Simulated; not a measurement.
**ZnSe, thickness series**

Take ZnSe in the zinc blende structure (space group F-43m, No. 216; a = 5.733 Å) as the base. Axes: x, y, z lie along the cube axes.

Free-standing slabs (2 atom(s) a layer) normal to [110] with 15 Å of vacuum; in-plane cell held at bulk.

Calculations: unnamed code, PBE, PAW, cutoff 420 eV, no SOC, earlier PAW set.

Computed cases, in order: 1 layer; 2 layers; 3 layers; 4 layers; 5 layers; 6 layers; 7 layers.

Question: Between which two neighbouring cases does the gap turn between direct and indirect?

Answer: Between 1 layer (1.91 eV, indirect, U → Γ) and 2 layers (2.40 eV, direct at Γ). The whole series: 1 layer: 1.91 eV, indirect, U → Γ; 2 layers: 2.40 eV, direct at Γ; 3 layers: 1.91 eV, direct at Γ; 4 layers: 1.85 eV, direct at Γ; 5 layers: 1.72 eV, direct at Γ; 6 layers: 1.64 eV, direct at Γ; 7 layers: 1.58 eV, direct at Γ.

Stability against distortions was not tested. k-point labels follow each cell's own Brillouin zone.
